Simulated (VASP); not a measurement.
# InP: band gap against strain

InP (zinc blende, F-43m, 25.712 Å³/atom and stress up to 0.05 GPa in the relaxed cell, cube axes along x, y and z) under an equal strain ε along x and y, with z held. r2SCAN in VASP (plane waves, PAW), 480 eV, 10×10×10 Γ-centred mesh, Gaussian smearing 0.05 eV; ions are relaxed, or left where forces stay under 0.02 eV/Å, within the symmetry of each cell. Gaps are the smallest on the run's k-mesh, which can miss an edge that lies off it, without spin-orbit coupling; in all rows the valence edge lies at Γ and the conduction edge at Γ.

Here s stands for strain and Eg for gap.

```
strain (%)  gap (eV)
----------  --------
-3.00              ?
-1.50          1.194
-1.00          1.144
-0.50          1.094
0.00           1.044
```

The 4 complete rows are fitted with a straight line, Eg against s. Means: s -0.75000, Eg 1.1190. About the means, the sum of products is -0.12500 and the sum of squares of s is 1.2500; the slope is their ratio. Least squares gives Eg = 1.0440 - 0.10000·s. Residuals (row less fit): 0.0000, 0.0000, 0.0000, 0.0000; standard error 0.0000 (degrees of freedom: 2). Over these rows the gap moves by -10.00 ± 0.01 eV per unit strain.

### Question
Estimate the missing Eg (s = -3.00); what did the run itself give?

### Answer
Eg = 1.0440 - 0.10000 × (-3.0) = 1.3440 eV. The calculation gives 1.338 eV, 0.0060 eV below the prediction (2.0 % of the range of Eg in the table once this row is filled in). The row lies outside the fitted rows, so this is an extrapolation. The scatter of the fitted rows lies at the last printed digit.

A polynomial of degree 2 through the 6 other runs of the series gives 1.341 there. Spin-orbit coupling is left out, which can shift this property for InP. Rows are the converged runs of the series near zero and its far end, less any whose ions stayed unrelaxed beside relaxed ones; series whose fitted rows scatter by over a few per cent of the range, as at a crossing or softening among them, aren't shown in this form. Most that stay on the fit to the last digits aren't either.
